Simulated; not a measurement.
Starting geometry of a relaxation of a model of amorphous Si$_{24}$O$_{47}$H, as a machine-learned potential (CHGNet) left it. It is a model cell: composition and starting density were chosen by hand, and all elements were melted together. Formal charges leave 3 electrons over.

```
CELL_PARAMETERS angstrom
     10.25996     0.00000     0.00000
      0.00000    10.25996     0.00000
      0.00000     0.00000    10.25996
ATOMIC_POSITIONS crystal
  Si 0.31969 0.84104 0.88032
  Si 0.70276 0.41121 0.27833
  Si 0.90630 0.72685 0.51863
  Si 0.68267 0.08308 0.91422
  Si 0.25218 0.34369 0.39225
  Si 0.80763 0.68778 0.24847
  Si 0.28983 0.06792 0.53464
  Si 0.61209 0.82251 0.88204
  Si 0.02432 0.58755 0.06007
  Si 0.96487 0.81133 0.91203
  Si 0.29718 0.67152 0.13855
  Si 0.41665 0.42310 0.25103
  Si 0.36144 0.93247 0.27099
  Si 0.28720 0.42385 0.77356
  Si 0.01973 0.96831 0.65025
  Si 0.70038 0.36279 0.58430
  Si 0.10046 0.32310 0.96066
  Si 0.63648 0.65677 0.64798
  Si 0.64008 0.91067 0.14888
  Si 0.89544 0.22311 0.75979
  Si 0.12843 0.53321 0.55223
  Si 0.26410 0.09092 0.03258
  Si 0.48534 0.19031 0.71500
  Si 0.35010 0.67510 0.65234
  O  0.80743 0.33950 0.18669
  O  0.32128 0.78139 0.24865
  O  0.67869 0.04628 0.07069
  O  0.96266 0.87394 0.53654
  O  0.03572 0.66366 0.91957
  O  0.38798 0.43365 0.41197
  O  0.37334 0.29636 0.74502
  O  0.13509 0.18654 0.03475
  O  0.51713 0.94738 0.24114
  O  0.14745 0.62004 0.15355
  O  0.27378 0.02668 0.17807
  O  0.75050 0.83729 0.23733
  O  0.61144 0.79687 0.03894
  O  0.75606 0.72506 0.56991
  O  0.23006 0.40810 0.92141
  O  0.37706 0.55258 0.75297
  O  0.01330 0.42738 0.04772
  O  0.27255 0.78390 0.73996
  O  0.16483 0.01550 0.61418
  O  0.40017 0.55414 0.16355
  O  0.83498 0.33317 0.66360
  O  0.41372 0.07424 0.63419
  O  0.55955 0.36309 0.22504
  O  0.71198 0.94143 0.84219
  O  0.23926 0.97051 0.92776
  O  0.24800 0.63910 0.53578
  O  0.99398 0.61140 0.58567
  O  0.02219 0.28379 0.82985
  O  0.88803 0.64227 0.11925
  O  0.54727 0.14392 0.85526
  O  0.65047 0.69150 0.80386
  O  0.12385 0.43352 0.42630
  O  0.28520 0.32600 0.23359
  O  0.72466 0.36570 0.42915
  O  0.16341 0.43922 0.67534
  O  0.02078 0.88052 0.78180
  O  0.33105 0.96672 0.42112
  O  0.79897 0.18314 0.88020
  O  0.46962 0.88076 0.84944
  O  0.31692 0.72901 0.99242
  O  0.69996 0.57363 0.27403
  O  0.59825 0.24758 0.62093
  O  0.64187 0.50087 0.63336
  O  0.91384 0.69397 0.36450
  O  0.92830 0.09584 0.67115
  O  0.49505 0.71471 0.59759
  O  0.25042 0.20895 0.47266
  H  0.88652 0.37827 0.14954
```

Method: PBE, scalar-relativistic without spin-orbit coupling (plane waves to 420 eV, PAW). Sampling: the zone centre alone; Fermi-Dirac width 0.02 eV; collinear spin, started from a total moment of 1 μB (at the end a net moment of 1.0 μB). The cell is held.

Bonds are counted up to Si-Si 2.60 Å, Si-O 1.90 Å, Si-H 1.70 Å, O-O 1.58 Å, O-H 1.16 Å, H-H 0.90 Å. Two cations that share two anions don't count as bonded, nor two that share one unless they lie closer than Si-Si 2.38 Å.

Problem. What does the relaxation do?

Solution. The energy falls by 4 meV/atom in 14 steps, and the largest force component goes from 0.79 to 0.028 eV/Å. The calculation finished and met its thresholds. Stress components of up to 1.9 GPa stay. Mean coordination at one set of cut-offs (metal atoms count anions alone where O, N, F or Cl are present): Si 3.88 to 3.88, O 2.00 to 2.00, H 1.00 to 1.00. A later run seeded with moments kept them.

Problem. Which 12 atoms move most, and how (Å, apart from the cell's own change and a common shift)?

Solution. 
| atom | dx | dy | dz |
|---|---|---|---|
| Si10 | 0.24 | 0.32 | 0.22 |
| H72 | -0.28 | -0.01 | -0.25 |
| O41 | -0.17 | 0.04 | -0.27 |
| O26 | -0.29 | 0.04 | 0.07 |
| O31 | 0.22 | 0.14 | 0.15 |
| O33 | -0.10 | -0.21 | -0.17 |
| O49 | 0.18 | 0.21 | 0.00 |
| O46 | -0.19 | 0.04 | 0.17 |
| O37 | 0.19 | -0.17 | -0.01 |
| O43 | -0.11 | -0.01 | -0.23 |
| O38 | -0.03 | -0.23 | -0.08 |
| O25 | 0.12 | 0.04 | 0.18 |
